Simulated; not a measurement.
ZnNi: magnetic orders

The reference is ZnNi in the CsCl type structure (space group Pm-3m, No. 221; a = 2.8416 Å; non-magnetic).

Each order is relaxed in cell and atoms; arrows give the starting signs on the Ni atoms. All cases ended non-magnetic, so the rows differ by cell shape, not by magnetic order: the start with q = (0, 1/2, 1/2) relaxed to a tetragonal cell with a = 2.67 Å and c = 3.23 Å, the one with q = (0, 0, 1/2) to a = 2.90 Å and c = 2.73 Å.

Computed with DFT with PBEsol, PAW potentials and a 420 eV plane-wave cutoff, no spin-orbit coupling.

Notes on the quantities. space group: of the atoms, moments ignored; energy relative to the base: σ→0; to 0.01 eV only: unlike meshes or grids.

```tsv
case	volume per atom	space group	energy relative to the base
base	11.47 Å³	Pm-3m (No. 221)	0.00 eV/atom
↑↓ start, q = (1/2, 1/2, 1/2), 4 atoms	11.47 Å³	Pm-3m (No. 221)	0.00 eV/atom
↑↓ start, q = (0, 1/2, 1/2), 4 atoms	11.47 Å³	P4/mmm (No. 123)	[?]
↑↓ start, q = (0, 0, 1/2), 4 atoms	11.48 Å³	P4/mmm (No. 123)	0.00 eV/atom
non-magnetic	11.47 Å³	Pm-3m (No. 221)	0.00 eV/atom
```

What belongs in the blanks?


- ↑↓ start, q = (0, 1/2, 1/2), 4 atoms, energy relative to the base: -0.02 eV/atom

The energy gain comes from the tetragonal stretch of the CsCl type cell, not from magnetism. Phonons were not computed. Starting moments died away, wholly or in part, for ↑↓ start, q = (1/2, 1/2, 1/2), 4 atoms, the base, ↑↓ start, q = (0, 1/2, 1/2), 4 atoms and ↑↓ start, q = (0, 0, 1/2), 4 atoms; another magnetic solution may exist. The final runs are not spin-polarised.
